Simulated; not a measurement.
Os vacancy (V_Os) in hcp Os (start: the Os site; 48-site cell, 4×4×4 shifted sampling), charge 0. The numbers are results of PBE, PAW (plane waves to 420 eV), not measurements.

```yaml
total_energy_of_the_defect_cell: -535070.5476 eV
total_energy_of_the_perfect_cell: -546458.1532 eV
"μ(Os) in hcp Os, atoms added −1": -11384.5466 eV
"Δμ(Os), host crystal and elements as references": 0.000 eV
```

Question: Work out the formation energy.

Answer: E_f = E(defect) − E(perfect) − Σ n μ = 11387.606 − (11384.547) = 3.06 eV.
